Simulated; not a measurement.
Take MoSi2 (space group I4/mmm, No. 139) as the base.

Space group I4/mmm (No. 139); a = b = 3.2017 Å, c = 7.8186 Å, α = β = γ = 90.00°

```csv
atom,site,symmetry,x,y,z
Mo,2a,4/mmm,0.0000,0.0000,0.0000
Si,4e,4mm,0.0000,0.0000,0.3353
```
(The calculation used a cell of 3 atoms; values per cell refer to that cell.)

Calculations: plane-wave PAW DFT at the r2SCAN level (unnamed code 500 eV), no spin-orbit coupling.

Base values:

```
Property              Result
-------------------  -------
Lattice parameter a  3.202 Å
Band gap                zero
```

Perturbation: a hydrostatic pressure of 75 GPa.

Q: Estimate the effect on the lattice parameter a and band gap.

A: The lattice parameter a shrinks by 0.242 Å, from 3.202 Å to 2.960 Å; the band gap stays zero.

A case with no gap was solved on a k-mesh chosen for an insulator, which is coarse for it. Load acts through the strain it causes; cell and atoms are relaxed under it. No phonon test of stability was made. No other phases were tried under pressure. The final runs are not spin-polarised.
